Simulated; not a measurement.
An input (r2SCAN+rVV10 (PAW; 500 eV plane waves; no spin-orbit coupling)):

Input:
```yaml
crystal:
  lattice:
    - [3.6301211262, 0, 0]
    - [-1.8150605631, 3.1704085459, 0]
    - [0, 0, 5.9641663922]
  atoms:
    - { symbol: Sn, position: [0, 0, 0] }
    - { symbol: S, position: [0.3333333333, 0.6666666667, 0.2455505034] }
    - { symbol: S, position: [0.6666666667, 0.3333333333, 0.7544494966] }
basis: { ecutwfc: 500, ecutrho_ratio: 4, xc_grid: 4, fft_grid_basis: typed }
kpoints: { mp_grid: { grid: [10, 10, 6] } }
hamiltonian:
  xc: r2scan
  dispersion: rvv10
  pseudopotentials: { kind: paw }
scf: { occupations: { method: fermi_dirac, width: 0.05 }, convergence: { dr2_threshold: 0.0000000003 } }
relax: { f_tol: 0.005, max_steps: 50 }
output: { forces: true, stress: true }
checkpoint: { write: state.ck, write_every: 1000 }
```

Question: Which symmetry and how many k-points will the program report, and about how many plane waves at Γ?

Answer: Space group C2/m (ITA 12) with 4 operations, k-points 172 of 600, and 1761 plane waves at Γ.

Question: And the final pressure?

Answer: 0.53 GPa (compression positive).

The cells carry an imposed strain or load. Whether these cells are dynamically stable was not tested. The cell was made from SnS2 in the CdI2 type structure (space group P-3m1, No. 164; layered, stacked along the Cartesian z axis) by this change: uniaxial strain ε_xx = −0.84 %.
